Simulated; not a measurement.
# Response to strain in NiSb

Consider NiSb in the NiAs type structure (space group P6_3/mmc, No. 194; a = 3.9210 Å, c = 5.0635 Å; not spin-polarised; relaxed with 0.1 eV smearing). Axes: x lies along a and z along c of the hexagonal cell.

Strains are applied to the cell and any free atomic positions relax; under biaxial strain the out-of-plane vector relaxes too.

All numbers come from PBEsol (PAW; 420 eV plane waves; no spin-orbit coupling).

Notes on the quantities. pressure: mean of the normal stresses, compression positive.

```json
[
 {"case": "base", "pressure": "0.0 GPa", "volume per atom": "16.85 Å³"},
 {"case": "biaxial strain −4.25 %, plane normal [001], relaxed out of plane", "pressure": "6.9 GPa", "volume per atom": "16.14 Å³"},
 {"case": "biaxial strain −2.97 %, plane normal [001], relaxed out of plane", "pressure": "4.8 GPa", "volume per atom": "16.33 Å³"},
 {"case": "biaxial strain +4.36 %, plane normal [001], relaxed out of plane", "pressure": "-5.6 GPa", "volume per atom": "17.77 Å³"},
 {"case": "isotropic strain −0.60 %", "pressure": "2.4 GPa", "volume per atom": "16.55 Å³"},
 {"case": "isotropic strain +2.24 %", "pressure": "-7.3 GPa", "volume per atom": "18.01 Å³"},
 {"case": "uniaxial strain ε_zz = +4.45 %", "pressure": "-4.9 GPa", "volume per atom": "17.60 Å³"}
]
```

Stability against distortions was not tested. Seeded moments were not kept for the base. All final runs are without spin polarisation.
